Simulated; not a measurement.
**Pd under a change: uniaxial strain ε_yy = +2.94 %**

The reference is Pd in the fcc (Cu type) structure (space group Fm-3m, No. 225; a = 3.945 Å; relaxed with 0.1 eV smearing). Axes: x, y, z lie along the cube axes.

It is then changed as follows: uniaxial strain ε_yy = +2.94 %, all other strain components held at zero, atoms relaxed at fixed cell.

The values are results of an electronic-structure code, PBE, PAW, cutoff 420 eV, without spin-orbit coupling, earlier PAW set, not measurements. Settings: 29×29×29 k-points, 0.1 eV Fermi–Dirac smearing.

```json
[
 {"quantity": "volume per atom", "base": "15.35 Å³", "changed": "15.80 Å³", "shift": "+0.45 Å³"},
 {"quantity": "space group", "base": "Fm-3m (No. 225)", "changed": "I4/mmm (No. 139)", "shift": "–"},
 {"quantity": "shortest interatomic distance", "base": "2.790 Å", "changed": "2.790 Å", "shift": "0.000 Å"},
 {"quantity": "energy relative to the base (free energy F)", "base": "0 meV/atom", "changed": "+7.9 meV/atom", "shift": "+7.9 meV/atom"},
 {"quantity": "pressure (mean of the normal stresses, compression positive)", "base": "0.0 GPa", "changed": "-4.4 GPa", "shift": "-4.4 GPa"},
 {"quantity": "band gap", "base": "zero", "changed": "zero", "shift": "–"},
 {"quantity": "stress (xx, yy, zz, yz, xz, xy; compression positive)", "base": "–", "changed": "(-3.9, -5.4, -3.9, 0.0, 0.0, 0.0) GPa", "shift": "–"}
]
```

Cost of the whole job for the changed cell (relaxation, final SCF and bands): very roughly 80 core-seconds.

Stability against distortions was not tested. All final runs are without spin polarisation. Pd lies near a magnetic instability that expansion can trigger; it was not tested.
